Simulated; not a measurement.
Start of a relaxation of (BeS)4/(ZnO)5 zinc blende (111) superlattice on ZnO (ZnO held in this type, which need not be the stable form):

```
CELL_PARAMETERS angstrom
      3.26558     0.00000     0.00000
     -1.63279     2.82807     0.00000
      0.00000     0.00000    24.93686
ATOMIC_POSITIONS crystal
  Be 0.00000 0.00000 0.00000
  S  0.00000 0.00000 0.08726
  Be 0.33333 0.66667 0.11635
  S  0.33333 0.66667 0.20361
  Be 0.66667 0.33333 0.23269
  S  0.66667 0.33333 0.31995
  Be 0.00000 0.00000 0.34904
  S  0.00000 0.00000 0.43630
  Zn 0.33333 0.66667 0.46420
  O  0.33333 0.66667 0.54440
  Zn 0.66667 0.33333 0.57113
  O  0.66667 0.33333 0.65132
  Zn 0.00000 0.00000 0.67805
  O  0.00000 0.00000 0.75824
  Zn 0.33333 0.66667 0.78498
  O  0.33333 0.66667 0.86517
  Zn 0.66667 0.33333 0.89190
  O  0.66667 0.33333 0.97209
```

All values below come from PBE (plane waves to 420 eV, PAW). No spin–orbit coupling. Its k-point mesh 9×9×1, Fermi–Dirac width 0.01 eV.

Held fixed: cell quantities a, b, angles; free forces relaxed under 0.02 eV/Å.

Q: What does it relax into, and how much energy is released?

A: The energy falls by 1.468 eV, and the end has space group P3m1, which the start had and the run cannot lower.

```
CELL_PARAMETERS angstrom
      3.26558     0.00000     0.00000
     -1.63279     2.82807     0.00000
      0.00000     0.00000    25.02937
ATOMIC_POSITIONS crystal
  Be 0.00000 0.00000 0.99584
  S  0.00000 0.00000 0.07990
  Be 0.33333 0.66667 0.11047
  S  0.33333 0.66667 0.19467
  Be 0.66667 0.33333 0.22531
  S  0.66667 0.33333 0.30958
  Be 0.00000 0.00000 0.34020
  S  0.00000 0.00000 0.42396
  Zn 0.33333 0.66667 0.47214
  O  0.33333 0.66667 0.55016
  Zn 0.66667 0.33333 0.57838
  O  0.66667 0.33333 0.65738
  Zn 0.00000 0.00000 0.68494
  O  0.00000 0.00000 0.76448
  Zn 0.33333 0.66667 0.79129
  O  0.33333 0.66667 0.87128
  Zn 0.66667 0.33333 0.89796
  O  0.66667 0.33333 0.97873
```
